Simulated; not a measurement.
Reference: GaP (F-43m), PBE with spin-orbit coupling, rigid bands (plane waves, PAW); axes and stresses refer to this cell.

```
CELL_PARAMETERS angstrom
      0.00000     2.71923     2.71923
      2.71923     0.00000     2.71923
      2.71923     2.71923     0.00000
ATOMIC_POSITIONS crystal
  Ga 0.00000 0.00000 0.00000
  P  0.25000 0.25000 0.25000
```

The Seebeck coefficient, n-type 1e19 cm⁻³ is -335 μV/K, the band gap is 1.55 eV and the Seebeck coefficient, p-type 1e19 cm⁻³ is 320 μV/K.

Question: After one change the values are Seebeck coefficient, n-type 1e19 cm⁻³ -158 μV/K; band gap 0.93 eV; Seebeck coefficient, p-type 1e19 cm⁻³ 218 μV/K. Name the change that produced these shifts.
A. uniaxial stress along [111] of -4.2 GPa (compression positive)
B. biaxial stress in (001) of 4.2 GPa (compression positive)
C. biaxial stress in (111) of -5.6 GPa (compression positive)

Answer: C, biaxial stress in (111) of -5.6 GPa (compression positive)

Seebeck coefficients are for the stated density at 300 K, with one relaxation time for all states and whether or not that doping can be reached. Stresses and pressures are the targets of the relaxation.  The structure type is held under load, also where the real crystal would transform.
